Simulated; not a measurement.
Input:

```yaml
crystal:
  lattice:
    - [0.00000, 2.07027, 2.07027]
    - [2.07027, 0.00000, 2.07027]
    - [2.07027, 2.07027, 0.00000]
  atoms:
    - { symbol: Ti, position: [0.00000, 0.00000, 0.00000] }
    - { symbol: N, position: [0.50000, 0.50000, 0.50000] }
```

Computed with PBEsol, DFPT electron-phonon coupling, linearised Boltzmann equation (plane waves, PAW, scalar-relativistic). Condition of this run: hydrostatic pressure 15 GPa (the target of the relaxation). Cell: relaxed with this functional, without spin-orbit coupling, then loaded as said.

Q: Predict λ, the logarithmic mean phonon energy and the superconducting Tc for μ* = 0.13 referred to 48 meV.

A: λ = 0.60, ħω_log = 40 meV, Tc 7.4 K from the anisotropic Eliashberg equations. μ* is a chosen number, and Tc is 13.2 K at 0.08 and 4.8 K at 0.16.

A metal at this level (no band gap). The phonons are harmonic. Spin-orbit coupling is left out. For metals of groups 4 to 10, Tc at these values of μ* can lie well above the measured one. Halving the electron mesh (36x36x36) moves the coupling by up to 2 %, Tc by up to 5 %. Smearing 0.20 eV; phonons on a 6x6x6 q mesh, which this run doesn't test.
